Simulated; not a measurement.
Here is the system:

End structure of F on the 1x1 (001) surface of tetragonal WSi2 (cut with top plane Si), one in a 2x2 cell, started at the site 'top Si':

```xyz
25
Lattice="6.4583 0.0000 0.0000 0.0000 6.4583 0.0000 0.0000 0.0000 26.0000" Properties=species:S:1:pos:R:3 pbc="T T T"
Si     0.0000     0.0000     9.8015
Si     0.0000     3.2292     9.8015
Si     3.2292     0.0000     9.8015
Si     3.2292     3.2292     9.8015
W      1.6146     1.6146    11.0707
W      1.6146     4.8438    11.0707
W      4.8438     1.6146    11.0707
W      4.8438     4.8438    11.0707
Si     0.0000     0.0000    12.3615
Si     0.0000     3.2292    12.3615
Si     3.2292     0.0000    12.3615
Si     3.2292     3.2292    12.3615
Si     1.6146     1.6146    13.6099
Si     1.6146     4.8438    13.6498
Si     4.8438     1.6146    13.6498
Si     4.8438     4.8438    13.6446
W      0.0112     0.0112    14.9376
W      0.0112     3.2180    14.9376
W      3.2180     0.0112    14.9376
W      3.2180     3.2180    14.9376
Si     1.6146     1.6146    16.2285
Si     1.6146     4.8438    16.2227
Si     4.8438     1.6146    16.2227
Si     4.8438     4.8438    16.1965
F      1.6146     1.6146    17.8538
```

Slab: 25 atoms, 6.4 Å thick at the start under the adsorbate (thin: gaps and levels are the slab's own); k 5x5x1, smearing 0.1 eV, dipole-corrected; single point; on the structure that PBE left under its start's symmetry; no spin, no spin-orbit, no U, no dispersion correction. At the end it is bonded to Si. In PBE it is, or lies within 0.03 eV of, the lowest of the starts that converged; the order may differ at this level.

A negative adsorption energy means that the adsorbate is more stable on the surface than in its reference.

Question: Predict the change of the step from the bottom to the top vacuum level, against the clean slab from r2SCAN, at the PBE geometry.

Answer: 0.57 eV

Question: Estimate the change of the work function that r2SCAN, at the PBE geometry returns for this input.

Answer: 0.55 eV

Question: Predict the work function of the top face from r2SCAN, at the PBE geometry.

Answer: 5.14 eV

Question: What is the computed adsorption energy against ½ F2(g) at the same level (r2SCAN, at the PBE geometry)?

Answer: -4.59 eV
